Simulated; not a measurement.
**Worked sum: surface energy of the Mo2SiC(0001) slab, the mean of its two faces**

Consider the surface energy of the Mo2SiC(0001) slab, the mean of its two faces. Reaction: 4 Mo2SiC (P6₃/mmc) → cell A.

A: a slab of Mo2SiC (P6₃/mmc) cut along (0001), 16 atoms, hexagonal cell of 3.10 Å (8.3 Å²), symmetry P3m1 within 0.02 Å, 22.8 Å thick under 16 Å of vacuum, in-plane vectors held at the crystal's; planes from bottom to top: (Si | Mo | C | Mo) × 4, its two faces unlike (dipole correction applied); all atoms within 0.5 Å of the crystal's sites, in a cell too small to show a reconstruction; the host is a structure built by hand that this text hasn't matched to a measured one; spin state with PBE: run without spin.

Method: PAW, neutral cells at 0 K with nuclei at rest, on structures from PBE. The program runs with its PAW set soft_1. Other levels take these structures. The lattices are those relaxed with PBE, so at other levels the solids can be strained, which adds to the spread. A dispersion term (D3(BJ), or D4 for r2SCAN) was computed beside these levels and is taken off wherever the name lacks it. Space groups of crystals are read within 0.01 Å.

Total energies of the cells in eV, at zero smearing width. They compare only within one column; the weights balance every element.

| cell | atoms | weight | PBE | PBEsol |
|---|---|---|---|---|
| A: Mo2SiC(0001) slab | 16 | +1 | -43195.11337 | -42653.18048 |
| Mo2SiC (P6₃/mmc) | 8 | −2 | -21598.74833 | -21327.92694 |

PBE: (-43195.11337) − 2 × (-21598.74833) = 2.3833 eV; dividing by 2 × 8.333 Å² and converting at 16.022 J/m² per eV/Å² gives 2.29 J/m².

PBEsol: (-42653.18048) − 2 × (-21327.92694) = 2.6734 eV; dividing by 2 × 8.333 Å² and converting at 16.022 J/m² per eV/Å² gives 2.57 J/m².
